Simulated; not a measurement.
Base system: CuAu (space group P4/mmm, No. 123; a = 2.869 Å, c = 3.645 Å; relaxed with 0.1 eV smearing). Axes: x, y, z lie along a, b, c of the conventional cell.

(Cell as relaxed with PBE.)

Levels (PAW): PBE (420 eV, scalar-relativistic without spin-orbit coupling); r2SCAN (500 eV, scalar-relativistic without spin-orbit coupling).

Each level relaxes its own structure.

```tsv
base	PBE	r2SCAN
volume per atom	15.01 Å³	14.53 Å³
lattice parameter a	2.869 Å	2.853 Å
band gap	zero	zero
```

Now apply this change: uniaxial stress, 3 GPa compression along x; all other stress components relax to zero.

```json
[
 {"quantity": "energy relative to the base (free energy F)", "PBE": "+3.9 meV/atom", "r2SCAN": "(withheld)"},
 {"quantity": "strain response (xx, yy, zz)", "PBE": "(−3.22, +0.72, +2.06) %", "r2SCAN": "(withheld)"}
]
```

Given the PBE results, estimate those of r2SCAN.


- energy relative to the base (free energy F), r2SCAN: +3.9 meV/atom
- strain response (xx, yy, zz), r2SCAN: (−3.39, +1.24, +1.80) %

The two agree on the energy relative to the base. Neither level is exact; r2SCAN is the comparison here, not a measurement.

Stability under load was not tested beyond the relaxation. All final runs are without spin polarisation.
